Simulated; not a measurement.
Junctions of AlN and GaN (0001), wurtzite type, 6/6 superlattices on the lattice of GaN with an added in-plane strain; offsets are GaN less AlN, HSE06 edges on the PBE line-up. Strains without a usable line-up are left out.

Values marked by level come from PBE (plane waves to 420 eV, PAW); HSE06 (plane waves to 420 eV, PAW). Geometries and values that name no level are of the first. No spin–orbit coupling; PBE gaps are too small against experiment. HSE06 ran on meshes of its own (9×9×4); its edges and gaps are taken over the mesh and over extra points off it, mostly where PBE has its edges.

| lattice | added strain (%) | conduction offset (eV) |
|---|---|---|
| GaN | -2 | -1.58 |
| GaN | -1 | -1.56 |
| GaN | 0 | -1.56 |
| GaN | 1 | -1.56 |
| GaN | 2 | -1.58 |
| GaN | 3 | -1.62 |

### Question
Does y = a + b x describe these rows, with x the second column and y the third?

### Answer
The values span 0.06 only, too little against their rounding to fit.
